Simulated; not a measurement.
Start from LiCl in the rock salt structure (space group Fm-3m, No. 225).

```
CELL_PARAMETERS angstrom
      0.00000     2.53210     2.53210
      2.53210     0.00000     2.53210
      2.53210     2.53210     0.00000
ATOMIC_POSITIONS crystal
  Li 0.00000 0.00000 0.00000
  Cl 0.50000 0.50000 0.50000
```

Cartesian axes are those of the cell as printed.

The values are results of an electronic-structure code, PBEsol, PAW, cutoff 420 eV, no SOC, not measurements.

One thing is altered: uniaxial strain ε_zz = −1.50 %, all other strain components held at zero, atoms relaxed at fixed cell.

Question: Predict the stress tensor and what it implies for the stiffness.

Answer: Stress of the strained cell less that of the base (GPa, compression positive):
```
   0.33    0.00    0.00
   0.00    0.33    0.00
   0.00    0.00    1.04
```

Then −Δσ_ii/ε with ε = -0.0150 gives secant stiffness values (nonlinear terms included at this strain): C33 ≈ 70 GPa, C13 ≈ 22 GPa and C23 ≈ 22 GPa.

Whether these cells are dynamically stable was not tested.
